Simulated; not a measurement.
Defect: interstitial Na in BeS (F-43m), charge state +1. The step: one Na atom jumps by itself; the atom moves 2.11 Å along (-0.25, -0.25, -0.25) of the unit cell; the moving atom starts with neighbours 4 Be at 2.32; 6 S at 2.51 Å and ends with 6 Be at 2.58; 4 S at 2.29 Å. DFT values are from the program (plane-wave PAW, 420 eV unless said) in a cell of 64 host sites, spin-restricted, static, with no finite-size correction. The charge state is imposed; whether it is stable for some Fermi level was not computed. Sites that were not tried may lie lower. For the PBE band: the saddle point's order was not checked, and it lies on a symmetry element of the cell, where a band can be held.

```tsv
Level	Forward barrier (eV)	Cost of the band or of the saddle's single point
CHGNet universal potential (has no charge state), its own band	0.55	-
PBE, a 2×2×2 k-point mesh shifted by half a step, band relaxed	1.38	very roughly 27 core-minutes
PBE, Γ point alone, same geometries	1.35	about 9 core-seconds (a rough figure)
HSE06, Γ point alone, same geometries	1.40	roughly 110 core-seconds
```

The program is a code for electronic structure.
